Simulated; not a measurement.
Consider the following.

```
CdSe
1.0
    0.00000     3.06684     3.06684
    3.06684     0.00000     3.06684
    3.06684     3.06684     0.00000
Se Cd
1 1
Direct
  0.75000   0.75000   0.75000
  0.00000   0.00000   0.00000
```

No spin polarisation.

Calculations: r2SCAN (plane waves to 500 eV, PAW, scalar-relativistic without spin-orbit coupling). Γ-centred 9×9×9 mesh, Fermi–Dirac width 0.05 eV.

Problem. Predict the gap character and electron mass.

Solution. 
- Gap character = direct at Γ
- Electron mass (principal values) = 0.093 mₑ (at Γ)

Effective masses come from finite differences of ±0.01 Å⁻¹. One number stands for values within 4 % of each other. Stability against distortions was not tested. The cell was made from ZnSe by this change: Zn → Cd.

The program is a code for electronic structure.
